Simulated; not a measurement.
# Pressure series in Mg2Si

Base system: Mg₂Si (space group Fm-3m, No. 225; a = 6.340 Å).

Cell and atoms are relaxed at each pressure.

Computed with r2SCAN, without spin-orbit coupling, earlier PAW set.

| pressure (GPa) | volume per atom (Å³/atom) |
|---|---|
| -2 | 22.039 |
| -1 | ? |
| 0 | 21.233 |
| 3 | 20.260 |
| 7 | 19.232 |
| 15 | 17.719 |
| 30 | 15.854 |
| 75 | 12.931 |
| 100 | 11.975 |

Fit the third-order Birch–Murnaghan form P(V) = (3B₀/2)[(V₀/V)^(7/3) − (V₀/V)^(5/3)]·[1 + (3/4)(B₀′ − 4)((V₀/V)^(2/3) − 1)] (squares taken in P) to the rows shown and predict the withheld row.

Least squares on the printed values gives V₀ = 21.230 Å³/atom, B₀ = 58.9 GPa, B₀′ = 3.8; this predicts 21.606 Å³/atom, and the run gives 21.620 Å³/atom, 0.014 higher.

A case with no gap was solved on a k-mesh chosen for an insulator, which is coarse for it. Load acts through the strain it causes; cell and atoms are relaxed under it. Whether these cells are dynamically stable was not tested. No other phases were tried under pressure. All final runs are without spin polarisation.
